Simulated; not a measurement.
Starting structure for OH on the 1x1 (110) surface of bcc W, one in a 1x1 cell, started at the site 'bridge W-W (span 3.2 Å)'.

```yaml
crystal:
  lattice:
    - [2.75768, 0.00000, 0.00000]
    - [-0.91923, 2.59996, 0.00000]
    - [0.00000, 0.00000, 26.00000]
  atoms:
    - { symbol: W, position: [0.50000, 0.50000, 0.37289] }
    - { symbol: W, position: [0.00000, 0.00000, 0.45653] }
    - { symbol: W, position: [0.50000, 0.50000, 0.54347] }
    - { symbol: W, position: [0.00000, 0.00000, 0.62711] }
    - { symbol: O, position: [0.50000, 0.50000, 0.69173] }
    - { symbol: H, position: [0.69944, 0.50000, 0.72250] }
```

These are PBE (plane waves to 420 eV, PAW) values and carry that method's errors.

Slab: 6 atoms, 6.6 Å thick at the start under the adsorbate (thin: gaps and levels are the slab's own); k 12x12x1, smearing 0.1 eV, dipole-corrected; 2 atoms held, the rest relaxed; no symmetry held; no spin, no spin-orbit, no U, no dispersion correction. Held atoms (counted from 1): 1, 2.

**Question.** Which atoms move most when this structure relaxes, how far, and what energy is gained?

**Answer.** the energy falls by 0.99 eV. At the end it is bonded to 2 W. In PBE it is, or lies within 0.03 eV of, the lowest of the starts that converged. Moves over a fifth of the largest (Å, atoms counted from 1):

```json
[
 {"atom": "H6", "Δx": "1.66", "Δy": "0.16", "Δz": "-0.31"},
 {"atom": "O5", "Δx": "1.36", "Δy": "-0.02", "Δz": "0.02"}
]
```

Path of the relaxation:

| step | E − E_final (eV) | largest force component (eV/Å) |
|---|---|---|
| 1 | 0.994 | 1.061 |
| 3 | 0.785 | 1.266 |
| 5 | 0.486 | 0.497 |
| 7 | 0.331 | 0.374 |
| 9 | 0.153 | 0.315 |
| 11 | 0.035 | 0.212 |
| 13 | 0.000 | 0.028 |
| 15 | 0.000 | 0.018 |
